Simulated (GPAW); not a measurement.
Input and output of a self-consistent single point for AgCl (Fm-3m, 2 atoms in the cell) (GPAW).

Level of theory: LDA (Perdew-Wang 92), GPAW PAW datasets LDA (gpaw-data 1.0.1) (plane waves; GPAW).

```xyz
2
Lattice="0.0000 2.7727 2.7727 2.7727 0.0000 2.7727 2.7727 2.7727 0.0000" Properties=species:S:1:pos:R:3 pbc="T T T"
Ag     0.0000     0.0000     0.0000
Cl     2.7727     2.7727     2.7727
```

Reference input (self-consistent single point, DFT PBEsol, plane waves, GPAW PAW datasets PBEsol (made by gpaw-setup)): mode = pw; ecut = 600 eV; xc = PBEsol; kpts = 10 10 10; mesh shift (steps) = 0 0 0; occupations.name = fermi-dirac; occupations.width = 0 eV; nbands = -8; convergence.bands = -6; symmetry.symmorphic = false; symmetry.tolerance = 0.0005; maxiter = 150. This run's input differs from it in these lines:

```diff
@@ -13,3 +13,3 @@
 calc = GPAW(mode={'name': 'pw', 'ecut': 600},
-            xc='PBEsol',
+            xc='LDA',
             kpts={'size': (10, 10, 10), 'gamma': True},
```

Its files differ too (potentials: GPAW PAW datasets LDA (gpaw-data 1.0.1)).

The program printed (abridged):

```
     iter     time        total  log10-change:
                         energy   eigst   dens
iter:   1 --:--:--    -6.966243   +0.40
iter:   2 --:--:--    -6.942973   -1.00  -1.60
iter:   3 --:--:--    -6.839701   -2.11  -1.63
iter:   4 --:--:--    -6.836798   -3.60  -1.89
iter:   5 --:--:--    -6.835467c  -3.19  -1.95
iter:   6 --:--:--    -6.833004c  -4.62  -2.70
iter:   7 --:--:--    -6.830898c  -4.14  -2.85
iter:   8 --:--:--    -6.830632c  -4.54  -3.12
iter:   9 --:--:--    -6.830623c  -5.42  -3.36
iter:  10 --:--:--    -6.830603c  -6.36  -3.58
iter:  11 --:--:--    -6.830610c  -6.01  -3.98
iter:  12 --:--:--    -6.830606c  -5.91  -4.06c
iter:  13 --:--:--    -6.830600c  -6.81  -4.13c
iter:  14 --:--:--    -6.830600c  -8.14c -5.27c
Converged after 14 iterations.

Dipole moment: (0.000000, 0.000000, 0.000000) |e|*Ang

Energy contributions relative to reference atoms: (reference = -156983.661887)

Kinetic:         +4.999175
Potential:       -5.302352
External:        +0.000000
XC:              -6.561582
Entropy (-ST):   +0.000000
Local:           +0.034159
SIC:             +0.000000
--------------------------
Free energy:     -6.830600
Extrapolated:    -6.830600

Showing only first 2 kpts
 Kpt  Band  Eigenvalues  Occupancy
  0    10      1.40824    2.00000
  0    11      1.40824    2.00000
  0    12      4.33591    0.00000
  0    13     14.30550    0.00000

  1    10      1.67543    2.00000
  1    11      2.02325    2.00000
  1    12      5.05011    0.00000
  1    13     13.52563    0.00000

Fermi level: 4.03623

Gap: 0.599 eV
Transition (v -> c):
   [... lines left out ...]
Direct/indirect transitions are different
Direct gap: 2.867 eV
Transition at: (s=0, k=2, n=11, [0.10, 0.10, 0.10])
Energy (eV): -6.8306

Forces in eV/Ang:
  0 Ag    0.00000   -0.00000   -0.00000
  1 Cl    0.00000    0.00000    0.00000

Stress tensor:
     0.034233     0.000000     0.000000
     0.000000     0.034233     0.000000
     0.000000     0.000000     0.034233
Stress (GPa, Voigt): [5.4847 5.4847 5.4847 0.     0.     0.    ]
```

The run converged in 14 iterations. GPAW prints stress with tension positive. Against the reference run the pressure goes from -2.56 to -5.48 GPa and the gap on the mesh goes from 0.713 to 0.599 eV.

The starting cell comes from a database of computed structures (which also holds hypothetical and non-ambient phases and stackings), without a prior relaxation at this level. With a pressure of about -5 GPa the cell is away from its equilibrium volume at this level.
